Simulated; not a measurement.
TaO3 (Pm-3m, No. 221; start mp-2630414)

These are r²SCAN (plane waves, PAW) values and carry that method's errors.

Run with plane-wave cutoff 560 eV, 14×14×14 k mesh, Fermi–Dirac smearing 0.05 eV, spin-polarised start, scalar-relativistic PAW data made under PBE.

Cell (relaxed with PBEsol):

Space group Pm-3m (No. 221); a = 3.926 Å, b = 3.926 Å, c = 3.926 Å, α = 90.00°, β = 90.00°, γ = 90.00°

| atom | site | symmetry | x | y | z |
|---|---|---|---|---|---|
| Ta | 1b | m-3m | 0.5000 | 0.5000 | 0.5000 |
| O | 3c | 4/mm.m | 0.0000 | 0.5000 | 0.5000 |

For TaO3 (Pm-3m, No. 221; start mp-2630414), the magnetic moment (largest site, an O atom, within a sphere) comes out as 0.35 μB.

Note: the magnetic order (ferromagnetic, equal moments on the three O atoms, 1.00 μB per cell in all) was assumed, not searched for or taken from measurement; cell and atoms aren't relaxed at this level (pressure 0.2 GPa).

Moments are spin moments.

Spin–orbit coupling is not included.

Static lattice: no zero-point or thermal effects.

A start named mp-… is a Materials Project structure, which can be a computed phase never made.

The program is a first-principles code.
